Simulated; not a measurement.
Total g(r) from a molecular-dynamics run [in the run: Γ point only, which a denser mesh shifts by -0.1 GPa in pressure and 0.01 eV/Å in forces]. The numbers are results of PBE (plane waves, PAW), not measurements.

(r (Å), g(r)): (1.02, 0.00); (1.14, 0.00); (1.26, 0.00); (1.38, 0.00); (1.50, 2.35); (1.62, 2.20); (1.74, 0.00); (1.86, 0.00); (1.98, 0.00); (2.10, 0.00); (2.22, 0.00); (2.34, 0.00); (2.46, 1.11); (2.58, 6.19); (2.70, 0.18); (2.82, 0.01); (2.94, 2.71); (3.06, 0.96); (3.18, 0.00); (3.30, 0.00); (3.42, 0.00); (3.54, 0.86); (3.66, 2.65); (3.78, 0.07); (3.90, 1.97); (4.02, 0.36); (4.14, 0.23); (4.26, 0.21)

**Question.** Which system gave this curve?
A) Pd (fcc), crystal, 1482 K
B) BN (wurtzite; a metastable form), crystal, 302 K, 10.0 GPa
C) LiCl (rock salt), crystal, 664 K
D) Mo (bcc), crystal, 1835 K

**Answer.** B, BN (wurtzite; a metastable form), crystal, 302 K, 10.0 GPa
